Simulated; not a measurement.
Starting structure for a constructed model of the (111) surface of diamond, (√3x√3)R30° Ge adatom at H3 (bottom of the slab: 3 H on 3 bottom sites).

```
CELL_PARAMETERS angstrom
      3.78820     2.18712     0.00000
     -3.78820     2.18712     0.00000
      0.00000     0.00000    25.50000
ATOMIC_POSITIONS crystal
  C  0.00000 0.00000 0.36222
  C  0.33333 0.66667 0.36222
  C  0.66667 0.33333 0.36222
  C  0.00000 0.66667 0.38244
  C  0.33333 0.33333 0.38244
  C  0.66667 0.00000 0.38244
  C  0.00000 0.66667 0.44308
  C  0.33333 0.33333 0.44308
  C  0.66667 0.00000 0.44308
  C  0.00000 0.33333 0.46330
  C  0.33333 0.00000 0.46330
  C  0.66667 0.66667 0.46330
  C  0.00000 0.33333 0.52395
  C  0.33333 0.00000 0.52395
  C  0.66667 0.66667 0.52395
  C  0.00000 0.00000 0.54416
  C  0.33333 0.66667 0.54416
  C  0.66667 0.33333 0.54416
  C  0.00000 0.00000 0.60481
  C  0.33333 0.66667 0.60481
  C  0.66667 0.33333 0.60481
  C  0.00000 0.66667 0.62503
  C  0.33333 0.33333 0.62503
  C  0.66667 0.00000 0.62503
  H  0.00000 0.00000 0.31791
  H  0.33333 0.66667 0.31791
  H  0.66667 0.33333 0.31791
  Ge 0.00000 0.33333 0.68209
```

Computed with PBE (plane waves to 420 eV, PAW).

Slab: 28 atoms, 9.3 Å thick at the start with caps and adatoms (thin: gaps and levels are the slab's own); k 7x7x1, smearing 0.025 eV, dipole-corrected; 6 atoms held, the rest relaxed; start symmetry kept, larger cells not searched; spin-polarised, no spin-orbit, no U. Held atoms (counted from 1): 1, 2, 3, 4, 5, 6.

Question: Which atoms move most when this structure relaxes, how far, and what energy is gained?

Answer: the energy falls by 0.36 eV. In PBE it lies 0.12 eV a 1x1 cell over the lowest computed structure of the same composition ((√3x√3)R30° Ge adatom at T4). Moves over a fifth of the largest (Å, atoms counted from 1):

```csv
atom,Δx,Δy,Δz
Ge28,0.00,0.00,0.16
C19,0.01,-0.01,0.04
C20,0.00,0.01,0.04
C21,-0.01,-0.01,0.04
```

Path of the relaxation:

| step | E − E_final (eV) | largest force component (eV/Å) |
|---|---|---|
| 1 | 0.358 | 2.222 |
| 2 | 0.105 | 1.137 |
| 3 | 0.003 | 0.146 |
| 4 | 0.000 | 0.029 |
| 5 | 0.000 | 0.014 |
